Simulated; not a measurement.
System: NaTaO₃ (Pm-3m, No. 221, 5 atoms in the cell; start mp-4170; high-temperature phase). Method: PBEsol (PAW).

Run with plane-wave cutoff 500 eV, 10×10×10 k mesh, Fermi–Dirac smearing 0.05 eV, scalar-relativistic PAW data made under PBE.

Cell (relaxed at this level):

```
CELL_PARAMETERS angstrom
      3.94534     0.00000     0.00000
      0.00000     3.94534     0.00000
      0.00000     0.00000     3.94534
ATOMIC_POSITIONS crystal
  Na 0.00000 0.00000 0.00000
  Ta 0.50000 0.50000 0.50000
  O  0.50000 0.00000 0.50000
  O  0.00000 0.50000 0.50000
  O  0.50000 0.50000 0.00000
```

Problem. Predict the band gap.

Solution. 
* **band gap**: 2.29 eV (on the SCF k mesh)

Note: the relaxation could not lower the start's symmetry, so the cell can be a saddle point above a distorted one.

Spin–orbit coupling is not included.

The computed numbers hold no vibrational or temperature effects.

Computing time: about 22 core-seconds (a rough figure).

A start named mp-… is a Materials Project structure, which need not be a measured phase.
